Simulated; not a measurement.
Defect: interstitial H in beta Si3N4, charge state +1. Calculation: PBE, PAW (plane waves to 420 eV).

Settings: 224 host sites, the relaxed PBE lattice, the Γ point alone, smearing 0.01 eV, spin-restricted, no image-charge correction. No zero-point or tunnelling terms. The charge state is imposed; whether it is stable for some Fermi level was not computed. Sites that were not tried may lie lower.

The step: one H atom jumps by itself; the atom moves 2.06 Å along (0.31, 0.12, 0.08) of the unit cell; the moving atom starts with neighbours N at 1.08, N at 1.64 Å and ends with N at 1.04; 2 Si at 2.18 Å. On the band's own sampling the forward barrier is 1.75 eV. Harmonic modes of the moving H atom alone, all others held, come from finite differences of 0.015 Å. The program found a first-order saddle point.

Question: Give the atom's modes at both geometries.

Answer: start 38.8, 38.8, 69.4 THz; saddle point 45.0i, 35.0 and 48.7 THz.

Question: What attempt frequency and zero-point change of the barrier follow from these modes alone, and what classical rate at 1000 K?

Answer: ν = (38.8 × 38.8 × 69.4) / (35.0 × 48.7) ≈ 61 THz. The zero-point energy changes the barrier by h/2 × (83.7 − 147.0) THz = -0.131 eV. The classical rate is ν exp(−1.75/0.0862) ≈ 90000 s⁻¹. One atom's modes give a rough prefactor, not that of the whole cell.
